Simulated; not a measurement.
Response to strain in BaS

Start from BaS in the rock salt structure (space group Fm-3m, No. 225; a = 6.331 Å). Axes: x, y, z lie along the cube axes.

Strains are applied to the cell and any free atomic positions relax; under biaxial strain the out-of-plane vector relaxes too.

Method: PBEsol, PAW, 420 eV (no spin-orbit coupling).

```tsv
biaxial strain, plane normal [001], relaxed out of plane (%)	out-of-plane strain (%)
-3	1.07
-2.5	0.88
-2	0.70
-1.5	0.53
-1	0.35
-0.5	?
0	0.00
```

### Question
Fit ε⊥ = −νε + γε² (strains in %) to the rows shown and predict the withheld row.

### Answer
Least squares on the printed values gives ν = 0.34 (the biaxial Poisson response) and γ = 0.004 (largest residual 0.00 %); this predicts 0.17 %, and the run gives 0.18 %, in agreement.

Whether these cells are dynamically stable was not tested.
